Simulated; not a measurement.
A bare Mo wire along [110], 9 atoms a period, stretched and compressed along its axis from its relaxed period of 4.099 Å, atoms relaxed at each length.

The numbers are results of PBE (plane waves to 420 eV, PAW), not measurements. Mesh 1×1×14. No spin polarisation, so a magnetic state wasn't tested. Isolated but for its images some 11 Å away. An idealised model, cut from the bulk lattice. Symmetry and one short period hold its shape; lower forms weren't sought. Values not marked SOC lack spin–orbit coupling. Buckling under compression is shut out by symmetry and the short period. Energies are free energies at a Fermi–Dirac width of 0.05 eV, from the unstrained cell.

```tsv
strain (%)	energy (meV a period)	axial force (nN)
-3.0	+48	-0.80
-1.5	+16	-0.75
0.0	0	-0.01
+1.5	+17	+0.92
+3.0	+71	+1.86
+6.0	+290	+3.88
```

The slope of the force at zero strain is 55 nN.
